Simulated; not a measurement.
The parent structure is Ga₂O₃ (space group C2/m, No. 12).

```
CELL_PARAMETERS angstrom
      6.22762    -1.54173     0.00000
      6.22762     1.54173     0.00000
     -1.39233     0.00000     5.71032
ATOMIC_POSITIONS crystal
  Ga 0.08991 0.08991 0.79470
  Ga 0.91009 0.91009 0.20530
  Ga 0.65850 0.65850 0.31416
  Ga 0.34150 0.34150 0.68584
  O  0.16349 0.16349 0.10919
  O  0.83651 0.83651 0.89081
  O  0.17371 0.17371 0.56436
  O  0.82629 0.82629 0.43564
  O  0.49603 0.49603 0.25671
  O  0.50397 0.50397 0.74329
```

Cartesian axes are those of the cell as printed.

The values are results of plane-wave PAW DFT at the PBE level (unnamed code 420 eV), no spin-orbit coupling, not measurements.

Strains are applied to the cell and any free atomic positions relax; under biaxial strain the out-of-plane vector relaxes too.

One change was made to it. Results:

The gap character goes from indirect, k = (0.455, -0.455, -1/2) in the run's primitive reciprocal basis → Γ to indirect, M₂–D (25 % along) → Γ; the smallest direct gap increases by 0.144 eV (2.03 eV → 2.18 eV).

Question: What was done to the base?
A) biaxial strain −4.81 %, plane normal [001], relaxed out of plane
B) biaxial strain −1.11 %, plane normal [001], relaxed out of plane
C) biaxial strain −1.97 %, plane normal [001], relaxed out of plane
D) tensor shear ε_yz = +1.55 %

Answer: B, biaxial strain −1.11 %, plane normal [001], relaxed out of plane. For comparison, the gap character in the other runs: tensor shear ε_yz = +1.55 % gives indirect, k = (0.455, 0.364, -1/2) in the run's primitive reciprocal basis → Γ; biaxial strain −4.81 %, plane normal [001], relaxed out of plane gives indirect, M₂–D (33 % along) → Γ; biaxial strain −1.97 %, plane normal [001], relaxed out of plane gives indirect, M₂–D (22 % along) → Γ.

Stability against distortions was not tested. k-point labels follow each cell's own Brillouin zone.
